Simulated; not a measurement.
# C on the (100) surface of silicon (2x1 dimers with OH on every atom; a constructed slab, bottom: dihydride, held), one in a cell of 60 Å², started at the site 'top O'

Calculation: PBE (plane waves to 420 eV, PAW).

Slab: 49 atoms, 12.6 Å thick at the start with caps and adatoms under the adsorbate (thin: gaps and levels are the slab's own); k 3x3x1, smearing 0.01 eV, dipole-corrected; 24 atoms held, the rest relaxed; symmetry of the start imposed; spin-polarised, ending with about 1.8 μB a cell, a value that depends on the mesh; orders that need a larger cell were not tried, no spin-orbit, no U, no dispersion correction. The slab shows no gap over 0.04 eV on its mesh. At the end it is bonded to O. In PBE this state lies 0.20 eV over the lowest of the starts that converged ('top H', where the adsorbate ended below the top plane of the host).

```
Quantity                                                                                                                                                          Result
--------------------------------------------------------------------------------------  --------------------------------------------------------------------------------
adsorption energy against an atom of graphite                                                                                                                    6.63 eV
work function of the top face                                                                                                                                    4.51 eV
change of the step from the bottom to the top vacuum level, against the clean slab                                                                               0.86 eV
energy released by relaxation                                                                                                                                    1.27 eV
height of the binding atom over the mean of the host atoms within 0.3 Å of the top one                                                                           0.465 Å
nearest host atoms of the binding atom                                                                                             O at 1.49 Å, H at 1.89 Å, H at 2.11 Å
largest move of a host atom                                                                                                                                       0.20 Å
caution                                                                                 the clean host was not checked against rearrangement in a larger or rattled cell
note                                                                                                     in the relaxation the adsorbate left its starting site by 0.8 Å
cost                                                                                                                                        very roughly 60 core-minutes
```

A negative adsorption energy means that the adsorbate is more stable on the surface than in its reference.
